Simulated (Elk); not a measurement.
Short convergence ladders for Mo (Im-3m, 1 atom in the cell)

```
CELL_PARAMETERS angstrom
     -1.56713     1.56713     1.56713
      1.56713    -1.56713     1.56713
      1.56713     1.56713    -1.56713
ATOMIC_POSITIONS crystal
  Mo 0.00000 0.00000 0.00000
```

Base method: LDA (PW92), all-electron FP-LAPW, Elk's shipped species files, APW+lo basis with extra local orbitals (Elk).

Base settings: xctype = 3; rgkmax = 7.5; stype = 3; swidth = 0.00367493 Ha; ngridk = 11 11 11; gmaxvr = 16 1/bohr; nxlo = 2; lorbcnd = true; rmtscf = 0.93; lmaxi = 2.

**The setting gmaxvr**

The mesh stays at the base's, so the ladder's end is converged at best in this setting alone.

Only quantities that move along the ladder and can be compared are tabulated.

| gmaxvr | free energy less the last step's (meV/atom) |
|---|---|
| 8 1/bohr | -2.31 |
| 10 1/bohr | -2.02 |
| 12 1/bohr | -1.68 |
| 14 1/bohr | -1.38 |
| 16 1/bohr | -0.87 |
| 20 1/bohr | -0.47 |
| 24 1/bohr | 0.00 |

State of the free energy at the end of the ladder: still drifting one way, by 0.87 meV/atom over the last two steps, so the last step is no safe reference.

Two neighbours can agree and both be off: 8 1/bohr and 10 1/bohr differ by 0.28 meV/atom in the free energy, yet lie about 2.0 meV/atom from the last step.

**The setting lmaxo**

The mesh stays at the base's, so the ladder's end is converged at best in this setting alone.

Only quantities that move along the ladder and can be compared are tabulated.

These are the values that this program gave, and no reference: the integrated charge misses the electron count noticeably.

```csv
lmaxo,free energy less the last step's (meV/atom)
3,35.30
4,2.68
5,2.42
7,-0.82
8,0.00
```

Coarsest lmaxo that holds the free energy within 5 meV/atom of the last step, with all finer ones: 4; the step before is off by 35 meV/atom.

Two neighbours can agree and both be off: 4 and 5 differ by 0.26 meV/atom in the free energy, yet lie about 2.4 meV/atom from the last step.

On the base run: the starting cell has typed, rounded lattice constants, without a prior relaxation at this level. Its lattice was rescaled by up to half a per cent. Spin polarisation is off. Values depend on the basis (sphere radii, cutoffs, local orbitals), which need not be converged.
